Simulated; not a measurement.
Surface energy of the (301) surface of tetragonal indium in its 1x1 cell, outermost plane spacing 1.08 Å in the ideal cut, worked from total energies, which count from the potentials' own zero.

Level of theory: LDA, at the PBE geometry (plane waves to 420 eV, PAW).

Model: 10-atom slab, 9.7 Å thick at the start (thin: gaps and levels are the slab's own), 12x5x1 mesh, Fermi-Dirac 0.1 eV, dipole correction, single point; on the structure that PBE left under its start's symmetry; no spin, no spin-orbit, no U.

```json
[
 {"quantity": "slab, In10", "value": "-54569.5423 eV"},
 {"quantity": "bulk cell, In, on the slab's in-plane mesh", "value": "-5457.1218 eV"},
 {"quantity": "area of one face", "value": "25.366 Å²"}
]
```

Task: What surface energy follows, as the mean over the slab's two faces?

Result: the slab holds N = 10 bulk cells, so E(slab) − N·E(bulk) = 1.676 eV. Divided by 2A = 50.73 Å² this is 33.0 meV/Å², and with 1 eV/Å² = 16.02 J/m², γ = 0.53 J/m².
